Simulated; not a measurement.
Take Bi2Te3 in the Bi2Te3 type structure (space group R-3m, No. 166; a = 4.395 Å, c = 31.384 Å (hexagonal axes)) as the base.

The other end (x = 1) is Sb$_{2}$Te$_{3}$ (space group R-3m, No. 166): 32.80 Å³/atom, gap 0.27 eV.

Calculations: r2SCAN+rVV10, PAW, 500 eV (no spin-orbit coupling).

For the base:

The band gap is 0.68 eV.

One thing is altered: Sb replaces 50.0 % of the Bi, ordered in a cell of 10 atoms (starting symmetry P2_1/m) and fully relaxed.

Tabulated Pauling electronegativity and covalent radius: Bi 2.02, 1.48 Å; Sb 2.05, 1.39 Å.

Starting cell:

```xyz
10
Lattice="-2.1741 3.7657 0.0000 -6.5223 -3.7657 0.0000 2.1741 1.2552 10.3511" Properties=species:S:1:pos:R:3 pbc="T T T"
Sb    -4.3482     2.5104     2.0187
Bi    -6.5223    -1.2552     2.0187
Bi    -4.3482     2.5104     8.3325
Sb     0.0000     2.5104     8.3325
Te     0.0000     0.0000     0.0000
Te    -4.3482     0.0000     0.0000
Te     0.0000     0.0000     6.6381
Te    -4.3482     0.0000     6.6381
Te    -4.3482    -2.5104     3.7131
Te    -2.1741     1.2552     3.7131
```

**Question.** What does the calculation give for the band gap and deviation of the volume from the linear after the change?

**Answer.** The band gap decreases by 0.21 eV (0.68 eV → 0.47 eV); the deviation of the volume from the linear (Vegard-type) interpolation is +0.2 %.

Each cell is one ordered arrangement of few atoms, which overstates ordering effects compared with a random alloy. Spin-orbit coupling, left out here, is strong in these compounds and inverts the band edges at Γ in Bi2Te3 and Sb2Te3, so the gaps and their change hold only for the scalar-relativistic calculation. Stability against distortions was not tested.
